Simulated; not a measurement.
Start of a relaxation of BN 6H (hchhhc) (a stacking that need not occur in nature):

```
CELL_PARAMETERS angstrom
      2.56305     0.00000     0.00000
     -1.28153     2.21967     0.00000
      0.00000     0.00000    12.55633
ATOMIC_POSITIONS crystal
  B  0.00000 0.00000 0.00000
  N  0.00000 0.00000 0.12500
  B  0.66667 0.33334 0.16667
  N  0.66667 0.33334 0.29167
  B  0.33333 0.66667 0.33333
  N  0.33333 0.66667 0.45833
  B  0.66667 0.33334 0.50000
  N  0.66667 0.33334 0.62500
  B  0.33333 0.66667 0.66667
  N  0.33333 0.66667 0.79167
  B  0.66667 0.33334 0.83333
  N  0.66667 0.33334 0.95833
```

These are PBE (plane waves to 420 eV, PAW) values and carry that method's errors. Spin–orbit coupling is left out. Its k-point mesh 9×9×2, Fermi–Dirac width 0.01 eV.

Held fixed: nothing of the cell; free forces relaxed under 0.01 eV/Å.

**Question.** What does it relax into, and how much energy is released?

**Answer.** The energy falls by 0.014 eV, and the end has space group P3m1, which the start had and the run cannot lower.

```
CELL_PARAMETERS angstrom
      2.55721     0.00000     0.00000
     -1.27861     2.21461     0.00000
      0.00000     0.00000    12.63384
ATOMIC_POSITIONS crystal
  B  0.00000 0.00000 0.99985
  N  0.00000 0.00000 0.12518
  B  0.66667 0.33333 0.16673
  N  0.66667 0.33333 0.29099
  B  0.33333 0.66667 0.33270
  N  0.33333 0.66667 0.45800
  B  0.66667 0.33333 0.49994
  N  0.66667 0.33333 0.62514
  B  0.33333 0.66667 0.66710
  N  0.33333 0.66667 0.79232
  B  0.66667 0.33333 0.83390
  N  0.66667 0.33333 0.95815
```
